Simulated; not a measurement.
Input:

```
CELL_PARAMETERS angstrom
      2.54960     0.00000     0.00000
      0.00000     3.60568     0.00000
      0.00000     0.00000    17.54960
ATOMIC_POSITIONS crystal
  N  0.75000 0.47442 0.42562
  B  0.25000 0.29003 0.43715
  N  0.25000 0.98109 0.50000
  B  0.75000 0.74001 0.50000
  N  0.75000 0.47442 0.57438
  B  0.25000 0.29003 0.56285
```

No spin polarisation.

Calculations: PBEsol, no spin-orbit coupling. Settings: 13×9×1 k-points, 0.05 eV Fermi–Dirac smearing. The cell is a slab with vacuum along z.

Task: Predict the band gap, smallest direct gap, gap character and layer's space group.

Result: 
- Band gap: 0.40 eV
- Smallest direct gap: 0.59 eV
- Gap character: indirect, Z → X
- Layer's space group (with vacuum): Pmm2 (No. 25)

No phonon test of stability was made. The cell was made from BN in the zinc blende structure (space group F-43m, No. 216) by this change: a free-standing slab of 3 layers (6 atoms, 2 a layer) is cut normal to [110], with 15 Å of vacuum and the in-plane cell held at bulk.
